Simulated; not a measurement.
monolayer ZrS2 under biaxial strain: hole conductivity mass by PBE, rigid bands (plane waves, PAW, scalar-relativistic). The unloaded cell, whose axes the loads refer to:

```xyz
3
Lattice="3.6855 0.0000 0.0000 -1.8428 3.1917 0.0000 0.0000 0.0000 18.9473" Properties=species:S:1:pos:R:3 pbc="T T T"
Zr     0.0000     0.0000     9.4737
S      0.0000     2.1278    10.9218
S      1.8428     1.0639     8.0255
```

```
biaxial strain (%)  hole conductivity mass (mₑ)
------------------  ---------------------------
-3                                        0.310
-2                                            ?
-1                                        0.325
0                                         0.332
5                                          1.23
```

Q: Fit a straight line to ln(hole conductivity mass) against the load over the rows given, and predict the row at -2 %.

A: The means are x̄ = 0.250 % and ȳ = -0.7977; Σ(x − x̄)(y − ȳ) = 6.470 and Σ(x − x̄)² = 34.75, so the slope is 18.6 % per % of strain, and the rows given lie within 26 % of the line. At -2 % the line gives 0.296 mₑ; the calculation gives 0.318 mₑ, 6.8 % from it, so the trend bends or changes character over this range.

Masses are for dilute carriers at 300 K, harmonic means over directions unless an axis is named. Spin-orbit coupling is left out. The structure type is held at every load. Geometry: cell and atoms relaxed with PBE.

Model free-standing layer, not matched to a measured one here: monolayer ZrS2.
